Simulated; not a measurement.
```
Mg4Nb3C3O4
1.0
    3.00766     0.00002    -0.07095
   -0.00120     3.00802    -0.01179
    0.73104     0.12179    30.98874
Mg O C Nb
8 8 6 6
Cartesian
  2.56001   2.46779   3.18934
  1.00646   0.95538   1.09790
  2.66020   2.48498   7.44231
  1.10695   0.97244   5.35734
  2.76058   2.50174  11.69498
  1.20740   0.98908   9.61002
  2.86122   2.51845  15.95454
  1.30766   1.00605  13.86324
  1.05672   0.96389   3.22986
  2.50977   2.45945   1.06129
  1.15698   0.98095   7.48386
  2.61020   2.47643   5.31602
  1.25733   0.99776  11.73675
  2.71062   2.49314   9.56901
  1.35791   1.01445  15.99174
  2.81097   2.50999  13.82315
  1.46687   1.03236  20.61101
  2.91534   2.52735  18.24804
  1.57373   1.05001  25.14048
  3.02508   2.54548  22.90049
  1.68343   1.06819  29.79316
  3.13193   2.56314  27.43005
  2.97064   2.53648  20.59235
  1.41594   1.02395  18.45163
  3.07922   2.55443  25.19484
  1.51959   1.04106  22.84619
  3.18282   2.57160  29.58936
  1.62816   1.05903  27.44860
```

The first 16 atoms are the substrate (MgO-rs), the rest the film (NbC-rs).

Calculation: PBE (plane waves to 420 eV, PAW). Scalar-relativistic, without spin–orbit coupling; the runs are not spin-polarised; PBE gaps are too small against experiment. Its k-point mesh 10×10×1, Fermi–Dirac width 0.05 eV.

Task: Describe the bonding at the interfaces and give the barriers.

Result: A periodic stack without vacuum, rock-salt NbC (0 0 1) on rock-salt MgO (0 0 1) (film strained to the substrate, started from cuts of the bulks and a machine-learned relaxation; slabs Mg8O8 and C6Nb6, both stoichiometric): substrate slab Mg8O8, film C6Nb6, surface cells [[1, 0], [1, 1]] and [[1, 0], [1, 1]], film strained by -5.2 and -5.2 %, outermost planes MgO/MgO and CNb/CNb as cut, the usual mixed planes of rock-salt (0 0 1).
| Property | Value |
|---|---|
| interface area | 9.0 Å² |
| period | 31.00 Å |
| heights between the nearest atoms of the two slabs at the two interfaces | 2.29 and 2.29 Å |
| Mg–Nb contacts across the interfaces within 1.22 times the sum of covalent radii | 8, mean 3.25 Å |
| C–Mg contacts across the interfaces within 1.22 times the sum of covalent radii | 2, mean 2.29 Å |
| Nb–O contacts across the interfaces within 1.22 times the sum of covalent radii | 2, mean 2.46 Å |
| hole barrier (PBE) | 3.17 eV |
| electron barrier (PBE) | 1.30 eV |
